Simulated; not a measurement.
```
CELL_PARAMETERS angstrom
      3.60325     0.00000     0.00000
      0.00000     5.09577     0.00000
      0.00000     0.00000    20.27550
ATOMIC_POSITIONS crystal
  Fe 0.00000 0.45816 0.40715
  Fe 0.00000 0.95816 0.53095
  Fe 0.00000 0.45816 0.65476
  Ni 0.50000 0.20816 0.34524
  Ni 0.00000 0.95816 0.40715
  Ni 0.50000 0.70816 0.34524
  Ni 0.50000 0.70816 0.46905
  Ni 0.00000 0.45816 0.53095
  Ni 0.50000 0.20816 0.46905
  Ni 0.50000 0.20816 0.59285
  Ni 0.00000 0.95816 0.65476
  Ni 0.50000 0.70816 0.59285
```
Moments meant for the start (each program seeds them in its own way; μB, in the order of the atoms Fe Fe Fe Ni Ni Ni Ni Ni Ni Ni Ni Ni): 4.0 4.0 4.0 2.0 2.0 2.0 2.0 2.0 2.0 2.0 2.0 2.0.

Level of theory: PBE, PAW files (plane waves; the unnamed code).

The set-up and first iterations of an unnamed-code log for the (101) slab of Ni3Fe (cut from a parent of space group no. 221; 12 atoms in the cell):

```
WARN dft: RAYON_NUM_THREADS=1 ignored (pool sized by the plan → 1); use --threads N
Pseudopotentials: kind: paw
Pseudopotential: Fe, paw, valence charge 16
Pseudopotential: Ni, paw, valence charge 18
Crystal: 12 atoms, lattice volume = 372.285 Å³
Basis set: ecut = 420 eV, 7267 PW (Γ), exchange–correlation on 50×72×288 points (8 copies of the dense FFT grid, shifted against one another)
Bands: 144, of which v1, the nominal top of the filled ones, is band 105 counted from 1 (104 counted from 0)
Symmetry: 4 space group operations
Space group: Pmm2 (ITA 25), of the structure as read, at distance tolerance 7.2e-5 Å
Magnetic group: BNS 25.57 (UNI 155), of the structure as read, at distance tolerance 7.2e-5 Å
k-points: 48 of 140
Initial density: superposition of atomic densities (neutral atoms: chi_scale 0, normalization atom)
Starting moments: Σ|m| = 30 μB on 12 of 12 sites
Initial wavefunctions: pseudopotential atomic-orbital guess
Eigensolver: davidson (1 slots, spin channels one after the other)
Functional: x = pbe(κ = 0.804, μ = 0.2195149727645171), c = pbe(β = 0.06672455060314922)
iter 1 solved again at ethr=9.16e-3 eV; its pass at ethr=1.00e-1 eV (dr2=1.92e1 eV) is discarded
SCF iter   1: F=—  HF=-65989.349189 eV  |F-HF|=—  |Δ(HF+E_count)|=         —  Δρ=8.17e-2 (↑8.17e-2 ↓6.66e-2)  dr2=1.94e1  dr2_m=1.77e1  M=17.546 μB ∫|m|=18.436 μB  β_m=0.30  ethr=9.16e-3  ⟨swp⟩=3.8  Hψ=73956  notcnv=0
Mixer restart at iter 1: flushing history
all-band conjugate gradients don't solve this SCF's bands from here on, since memory is short
preconditioner: auto → LDOS
spin=Collinear: LDOS preconditioning applied to the charge; magnetization (m = ρ↑ − ρ↓) channel mixes plain (no charge-response kernel on spin).
SCF iter   2: F=—  HF=-65987.831319 eV  |F-HF|=—  |Δ(HF+E_count)|=    1.52e0  Δρ=6.15e-2 (↑4.59e-2 ↓6.15e-2)  dr2=2.73e0  dr2_m=9.69e0  M=17.083 μB ∫|m|=18.155 μB  β_m=0.50  ethr=9.16e-3  ⟨swp⟩=6.4  Hψ=31403  notcnv=0  defer=61
SCF iter   3: F=—  HF=-65995.161474 eV  |F-HF|=—  |Δ(HF+E_count)|=    7.33e0  Δρ=3.90e-2 (↑3.90e-2 ↓1.73e-2)  dr2=4.10e0  dr2_m=1.30e0  M=16.429 μB ∫|m|=17.809 μB  β_m=0.47  ethr=1.30e-3  ⟨swp⟩=6.1  Hψ=45386  notcnv=0  defer=30
SCF iter   4: F=—  HF=-65994.059369 eV  |F-HF|=—  |Δ(HF+E_count)|=    1.10e0  Δρ=1.64e-2 (↑6.79e-3 ↓1.64e-2)  dr2=7.04e-1  dr2_m=4.23e-1  M=15.740 μB ∫|m|=17.241 μB  β_m=0.69  ethr=1.30e-3  ⟨swp⟩=5.5  Hψ=38620  notcnv=0  defer=46
   [... lines left out ...]
```

### Question
Will this run converge, and how will it end?

### Answer
The run converged in 27 iterations. Its thresholds were met; that alone does not show that basis and mesh suffice. It ends on: free energy E − TS (on the zero of these files) -65994.3003 eV; Fermi level (on the code's own zero) 3.87 eV; pressure averaged over the cell with its vacuum -4.27 GPa; largest force (vector length) 0.947 eV/Å; size of the cell's spin moment 15.29 μB. The log goes on:

```
   [... lines left out ...]
SCF iter  26: F=—  HF=-65994.300287 eV  |F-HF|=—  |Δ(HF+E_count)|=   1.14e-7  S|Δr|=    0.00e0  Δρ=3.65e-6 (↑2.35e-6 ↓3.65e-6)  dr2=1.69e-7  dr2_m=2.48e-9  M=15.290 μB ∫|m|=16.839 μB  β_m=0.48  ethr=2.65e-10  ⟨swp⟩=2.0  Hψ=24149  notcnv=0
SCF iter  27: F=-65994.300288 eV  HF=-65994.300287 eV  |F-HF|=6.13e-8  |Δ(HF+E_count)|=   6.49e-8  S|Δr|=    0.00e0  Δρ=1.16e-6 (↑1.16e-6 ↓9.31e-7)  dr2=1.96e-8  dr2_m=1.41e-9  M=15.290 μB ∫|m|=16.839 μB  ethr=8.05e-11  ⟨swp⟩=2.0  Hψ=24149  notcnv=0
SCF 1 converged in 27 iterations: F = -65994.300288 eV  dr2 = 1.96e-8
the search or the solves at the SCF's close seem to have found levels that the self-consistency loop had missed (the run counts 1) …
Stability not checked (fill_not_monotonic)
the last check of whether an eigenvalue changes by more than its tolerance under the output density was not made (no_room)
Magnetization: 15.2903 μB (112.6452 up, 97.3548 down)
Absolute magnetization: 16.8548 μB (∫|ρ↑−ρ↓|, with the PAW one-centre terms)
Spin contamination: 0.3727 ħ² per cell (⟨S²⟩ above its minimum at these occupations)
   [... lines left out ...]
Free energy (F): -65994.300288 eV
Fermi energy:    3.865120 eV
   [... lines left out ...]
  atom  11  Ni     0.00000000     0.00000000    -0.93943316
  atom  12  Ni     0.00000000    -0.03472075     0.48031826
--- Stress (GPa, compression-positive) ---
       -4.875458       0.000000       0.000000
        0.000000      -4.802871       0.000000
        0.000000       0.000000      -3.137586
  P = ⅓ Tr σ = -4.2720 GPa (-42.720 kbar)
  The stress holds the Pulay correction. Without it, at fixed plane waves, as pw.x and ABINIT print it: P = -4.3169 GPa
```

The starting cell has typed, rounded lattice constants, without a prior relaxation at this level. The slab is cut from that crystal, and its faces are unrelaxed. Its lattice was rescaled in the plane by a random factor within 2.5 % of one. The magnetic order is the one reached from the typed start; others were not searched systematically. The two faces of this cut differ, and no dipole correction was used.

The run was DFT, PBE, plane waves, PAW files. Main settings of its input:

- basis.ecutwfc: 420 eV
- kpoints.mp_grid.grid: 14 10 1
- hamiltonian.xc: pbe
- hamiltonian.pseudopotentials: {kind: paw} (the program's default PAW files)
- magnetization.spin_polarized: true
- scf.occupations.method: cold
- scf.occupations.width: 0.136 eV

These are the values that this program gave, and no reference: magnetic slabs can end in a higher state.

Keys are those of the unnamed code.
